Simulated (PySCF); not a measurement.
PySCF 2.14.0, WB97X/def2-svp: Fc1ccsc1-c1c(F)c(F)cc(F)c1F, 19 atoms. The geometry is a generated start, not checked to be a minimum at this level.

```json
{
 "task": "energy",
 "method": "wb97x",
 "basis": "def2-svp",
 "two_electron_scheme": "exact four-centre integrals",
 "mol.max_memory": "4000 MB",
 "mf.init_guess": "minao (default)",
 "mf.DIIS": "CDIIS (default)",
 "mf.diis_space": "8 (default)",
 "mf.conv_tol": "1e-09 (default)",
 "mf.grids.level": "3 (default)",
 "basis_functions": "243",
 "grid_points": "260800"
}
```

It runs on a single node (Arm Neoverse V2, 96 cores on 1 socket, no SMT, 1 L3 cache group).

Times are wall-clock medians of two to five runs, from launch to exit, with nothing else on the machine. Processes are pinned to neighbouring cores unless said otherwise. Build: PyPI wheel: OpenMP (GNU), a bundled serial OpenBLAS 0.3.3 under its C layer, NumPy's threaded OpenBLAS held to generic ARMv8 kernels, libcint, Libxc. Other compilers and libraries give other times. Scratch files lie in a memory file system.

Started as
```bash
OMP_NUM_THREADS=32 OPENBLAS_NUM_THREADS=1 python -u run.py
```
(32 threads, 1 BLAS thread, mol.max_memory = 4000 MB) it takes 19 s and 14 Fock builds (products with the orbital Hessian counted alike).

Q: Predict the time once the run is changed to mol.max_memory = 500 MB.

A: About 26 s (2 runs within 1 %): 1.3× as long. The largest move is in the direct J and K builds: 12 s to 19 s. At 4000 MB the full-range integrals are stored, and only those of the functional's long-range exchange are computed anew, in 14 passes. Without room for the integrals both kinds are computed anew, in 28 passes, 19 s in all. Change in the result: energy equal as printed.
